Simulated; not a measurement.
Starting geometry of a relaxation of a model of amorphous Ge26Se26, as an ab initio quench left it, thermal displacements included (the thermostat lags, so the frame can be far hotter than the set 300 K). It is a model cell: composition and starting density were chosen by hand, and all elements were melted together.

```
GeSe
1.0
   10.88646     0.00000     0.00000
    0.00000    10.88646     0.00000
    0.00000     0.00000    10.88646
Ge Se
26 26
Direct
  0.02189   0.10054   0.13224
  0.12258   0.08738   0.46840
  0.71544   0.33776   0.24806
  0.62550   0.67691   0.28486
  0.48451   0.06834   0.66706
  0.80294   0.32515   0.59723
  0.44616   0.38229   0.56792
  0.08151   0.39091   0.29166
  0.26361   0.75436   0.73722
  0.39366   0.06006   0.31487
  0.93717   0.23546   0.89777
  0.88104   0.95844   0.71745
  0.95869   0.64363   0.30590
  0.35708   0.31035   0.20619
  0.16311   0.44196   0.66255
  0.73393   0.51381   0.95707
  0.90979   0.89296   0.98093
  0.24540   0.08436   0.90404
  0.58888   0.95907   0.00295
  0.09122   0.55797   0.95859
  0.37597   0.69306   0.03384
  0.27626   0.71289   0.37109
  0.58254   0.29276   0.88339
  0.82265   0.66891   0.66066
  0.51539   0.69059   0.62805
  0.79023   0.01180   0.35986
  0.81046   0.82345   0.17690
  0.66596   0.84973   0.56700
  0.48339   0.88822   0.20338
  0.94772   0.91238   0.48672
  0.42384   0.91053   0.84223
  0.60466   0.23229   0.47078
  0.95719   0.45419   0.78202
  0.90482   0.50274   0.11432
  0.45091   0.57588   0.42672
  0.25511   0.56246   0.19620
  0.74922   0.74342   0.87244
  0.64096   0.50404   0.70611
  0.13153   0.64503   0.56332
  0.16886   0.28984   0.09068
  0.07509   0.12001   0.74905
  0.10518   0.78738   0.92857
  0.55003   0.53835   0.09982
  0.56378   0.17791   0.06761
  0.31926   0.55603   0.83140
  0.77842   0.52867   0.40287
  0.16248   0.96801   0.26330
  0.34075   0.96709   0.52238
  0.91333   0.22323   0.33100
  0.24535   0.31318   0.44464
  0.73502   0.15548   0.76747
  0.38162   0.25590   0.78912
```

Method: PBE-D3(BJ), scalar-relativistic without spin-orbit coupling, PAW (unnamed code default set, large-core Se) (plane waves to 420 eV). Sampling: one k-point at (1/4, 1/4, 1/4); Fermi-Dirac width 0.05 eV; no spin polarisation. The cell may change its volume, not its shape.

Cut-offs for bonds: Ge-Ge 2.85 Å, Ge-Se 2.94 Å, Se-Se 2.76 Å.

What does the relaxation do?

The energy falls by 66 meV/atom in 19 steps, and the largest force component goes from 0.97 to 0.016 eV/Å. The calculation finished and met its thresholds. The volume changes by +2.9 %, to 1327.4 Å³ (the energy change holds a step of up to some meV/atom where a fresh plane-wave basis is taken at the new cell). Stress components of up to 0.3 GPa stay. Mean coordination at one set of cut-offs (metal atoms count anions alone where O, N, F or Cl are present): Ge 3.31 to 3.27, Se 3.31 to 3.19.

How do the atoms move (Å, apart from the cell's own change and a common shift)?


```csv
atom,dx,dy,dz
Ge18,0.81,-0.09,0.57
Se50,0.42,-0.25,-0.87
Ge14,0.01,0.75,-0.49
Ge26,-0.01,-0.32,0.67
Se30,0.28,-0.08,0.62
Se27,0.06,0.32,0.57
Ge9,-0.42,-0.33,-0.30
Se39,-0.27,-0.46,-0.22
Ge12,0.24,0.39,0.34
Se44,-0.54,-0.13,0.07
Se32,0.02,0.34,-0.42
Se45,-0.11,-0.34,-0.33
Se43,0.33,0.10,0.34
Se36,-0.17,0.39,-0.23
Se52,-0.07,-0.44,-0.14
Se34,0.16,0.43,-0.05
Ge13,0.00,0.42,-0.16
Ge4,0.03,0.36,0.26
Ge7,-0.22,-0.09,-0.37
Se29,-0.14,-0.34,-0.25
Ge6,-0.30,0.20,-0.23
Ge3,0.25,0.31,0.07
Se41,-0.06,0.14,0.38
Ge5,0.24,-0.32,0.00
Ge17,-0.18,-0.23,-0.28
Ge15,0.02,-0.39,-0.02
Ge21,0.35,-0.10,0.05
Ge11,-0.16,0.30,0.09
Ge22,-0.28,0.00,0.16
Se42,-0.10,-0.10,-0.26
Se40,-0.22,0.04,-0.19
Ge25,-0.24,-0.13,0.10
Se31,0.25,-0.07,0.09
Se46,0.23,0.14,-0.04
Ge2,0.05,-0.12,0.22
Se37,-0.20,-0.13,0.05
Ge23,-0.24,0.02,0.03
Ge19,0.19,-0.02,0.14
Se28,-0.11,-0.18,-0.11
Se48,-0.08,-0.20,0.05
Se49,0.14,-0.12,0.00
Se51,0.03,0.18,-0.03
Ge20,0.14,-0.11,-0.01
Se47,0.05,0.13,0.10
Ge24,-0.16,0.00,-0.03
Se38,-0.01,-0.05,-0.15
Se35,-0.06,0.12,0.07
Ge16,0.10,0.04,0.08
Ge1,-0.02,0.06,0.11
Ge10,-0.07,-0.06,0.06
Ge8,-0.08,0.00,-0.07
Se33,0.08,0.01,-0.04
```
